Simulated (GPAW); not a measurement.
**GPAW run on Mg₃Sb₂ (P-3m1, 5 atoms in the cell): self-consistent single point**

Computed with PBE, GPAW PAW datasets PBE (gpaw-data 1.0.1) (plane waves; GPAW).

This input was run:

```python
from ase import Atoms
from ase.units import GPa
from gpaw import GPAW

atoms = Atoms(['Mg', 'Mg', 'Mg', 'Sb', 'Sb'],
              cell=[[2.280000, -3.949076, 0.000000],
                    [2.280000, 3.949076, 0.000000],
                    [0.000000, 0.000000, 7.230000]],
              scaled_positions=[[0.000000, 0.000000, 0.000000],
                                [0.333333, 0.666667, 0.634000],
                                [0.666667, 0.333333, 0.366000],
                                [0.333333, 0.666667, 0.228000],
                                [0.666667, 0.333333, 0.772000]],
              pbc=True)

calc = GPAW(mode={'name': 'pw', 'ecut': 800},
            xc='PBE',
            kpts=(5, 5, 3),
            occupations={'name': 'fermi-dirac', 'width': 0.02},
            nbands=-6,
            convergence={'bands': -4},
            symmetry={'symmorphic': False, 'tolerance': 0.0005},
            maxiter=120,
            txt='-')

atoms.calc = calc

energy = atoms.get_potential_energy()
print('Energy (eV):', round(energy, 6))
forces = atoms.get_forces()
print('Forces (eV/Ang):')
print(forces.round(5))
stress = atoms.get_stress()
print('Stress (GPa, Voigt):', (stress / GPa).round(4))
```

Log, with long lists cut:

```
Input parameters:
  convergence: {bands: -4}
  kpts: [5 5 3]
  maxiter: 120
  mode: {ecut: 800,
         name: pw}
  nbands: -6
  occupations: {name: fermi-dirac,
                width: 0.02}
  symmetry: {symmorphic: False,
             tolerance: 0.0005}
  xc: PBE

species:
  Mg:
    name: Magnesium
    Z: 12.0
    valence: 10
    core: 2
    charge: 0.0
    file: Mg.PBE.gz

    # Using partial waves for Mg as LCAO basis

  Sb:
    name: Antimony
    Z: 51.0
    valence: 15
    core: 36
    charge: 0.0
    file: Sb.PBE.gz

    # Using partial waves for Sb as LCAO basis

Reference energy: -368912.051162  # eV

Spin-paired calculation

Convergence criteria:
 Maximum [total energy] change in last 3 cyles: 0.0005 eV / valence electron
 Maximum integral of absolute [dens]ity change: 0.0001 electrons / valence electron
 Maximum integral of absolute [eigenst]ate change: 4e-08 eV^2 / valence electron
 Maximum number of scf [iter]ations: 120

Symmetries present (total): 12
Symmetries with fractional translations: 0
75 k-points: 5 x 5 x 3 Monkhorst-Pack grid
12 k-points in the irreducible part of the Brillouin zone
       k-points in crystal coordinates                weights
   0:     0.00000000    0.00000000    0.00000000          1/75
   1:     0.00000000    0.00000000    0.33333333          2/75
   2:     0.20000000    0.00000000   -0.33333333          6/75
   [... 7 lines left out ...]
          ...
  11:     0.40000000    0.40000000    0.33333333         12/75

Wave functions: Plane wave expansion
  Cutoff energy: 800.000 eV
  Number of coefficients (min, max): 6666, 6722
  Pulay-stress correction: 0.000000 eV/Ang^3 (de/decut=0.000000)

Occupation numbers: Fermi-Dirac:
  width: 0.0200  # eV

Eigensolver

Densities:
  Coarse grid: 30*30*48 grid
  Fine grid: 60*60*96 grid
  Total Charge: 0.000000

Density mixing:
  Method: separate
  Backend: pulay
  Linear mixing parameter: 0.05
  old densities: 5
  Damping of long wavelength oscillations: 50

Hamiltonian:
  XC and Coulomb potentials evaluated on a 60*60*96 grid
  External potential:
    NoExternalPotential

XC parameters: PBE with 2 nearest neighbor stencil

Number of atoms: 5
Number of atomic orbitals: 42
Number of bands in calculation: 36
Number of valence electrons: 60
Bands to converge: 32

Density initialized from atomic densities
  36 bands from LCAO basis set

Atomic positions and initial magnetic moments

Positions:
   0 Mg     0.000000    0.000000    0.000000    ( 0.0000,  0.0000,  0.0000)
   1 Mg     2.280000    1.316361    4.583820    ( 0.0000,  0.0000,  0.0000)
   2 Mg     2.280000   -1.316361    2.646180    ( 0.0000,  0.0000,  0.0000)
   3 Sb     2.280000    1.316361    1.648440    ( 0.0000,  0.0000,  0.0000)
   4 Sb     2.280000   -1.316361    5.581560    ( 0.0000,  0.0000,  0.0000)

Unit cell:
           periodic     x           y           z      points  spacing
  1. axis:    yes    2.280000   -3.949076    0.000000    30     0.1316
  2. axis:    yes    2.280000    3.949076    0.000000    30     0.1316
  3. axis:    yes    0.000000    0.000000    7.230000    48     0.1506

  Lengths:   4.560000   4.560000   7.230000
  Angles:   90.000000  90.000000 120.000002

Effective grid spacing dv^(1/3) = 0.1444

     iter     time        total  log10-change:
                         energy   eigst   dens
iter:   1 --:--:--   -15.757668   +0.73
iter:   2 --:--:--   -15.825617   +0.05  -1.35
iter:   3 --:--:--   -15.506346   -0.40  -1.38
iter:   4 --:--:--   -15.544518   -1.05  -1.85
iter:   5 --:--:--   -16.163948   -1.15  -1.92
iter:   6 --:--:--   -15.533089   -1.44  -1.50
iter:   7 --:--:--   -15.533750   -2.52  -2.88
iter:   8 --:--:--   -15.533374c  -3.34  -2.84
iter:   9 --:--:--   -15.532618c  -3.67  -2.91
iter:  10 --:--:--   -15.531026c  -3.73  -2.84
iter:  11 --:--:--   -15.531007c  -4.82  -3.61
iter:  12 --:--:--   -15.530986c  -5.84  -3.70
iter:  13 --:--:--   -15.530989c  -5.83  -3.74
iter:  14 --:--:--   -15.530982c  -6.14  -3.89
iter:  15 --:--:--   -15.530979c  -6.58  -4.36c
iter:  16 --:--:--   -15.530980c  -6.57  -4.44c
iter:  17 --:--:--   -15.530978c  -7.49c -4.62c

Converged after 17 iterations.

Dipole moment: (0.000000, -0.000000, -0.000000) |e|*Ang

Energy contributions relative to reference atoms: (reference = -368912.051162)

Kinetic:         -4.411998
Potential:       +6.979353
External:        +0.000000
XC:             -18.444472
Entropy (-ST):   -0.000313
Local:           +0.346295
SIC:             +0.000000
--------------------------
Free energy:    -15.531134
Extrapolated:   -15.530978

Showing only first 2 kpts
 Kpt  Band  Eigenvalues  Occupancy
  0    28      4.44643    2.00000
  0    29      4.84474    1.87368
  0    30      5.99660    0.00000
  0    31      6.10774    0.00000

  1    28      4.26695    2.00000
  1    29      4.26696    2.00000
  1    30      6.39510    0.00000
  1    31      6.89054    0.00000

Fermi level: 4.89867

Gap: 0.145 eV
Transition (v -> c):
  (s=0, k=0, n=29, [0.00, 0.00, 0.00]) -> (s=0, k=7, n=30, [0.40, 0.00, -0.33])
Direct/indirect transitions are different
Direct gap: 1.152 eV
Transition at: (s=0, k=0, n=29, [0.00, 0.00, 0.00])
Energy (eV): -15.530978

Forces in eV/Ang:
  0 Mg    0.00000   -0.00000    0.00000
  1 Mg    0.00000   -0.00000   -0.03860
  2 Mg    0.00000    0.00000    0.03860
  3 Sb   -0.00000   -0.00000   -0.11830
  4 Sb    0.00000    0.00000    0.11830

Stress tensor:
    -0.006867    -0.000000     0.000000
    -0.000000    -0.006867    -0.000000
     0.000000    -0.000000    -0.004440
Stress (GPa, Voigt): [-1.1001 -1.1001 -0.7113 -0.      0.     -0.    ]
```

The run converged in 17 iterations. GPAW prints stress with tension positive.

The starting cell has typed, rounded lattice constants, without a prior relaxation at this level. Spin-orbit coupling is off.

Cost on one core of a shared machine: roughly 90 s.
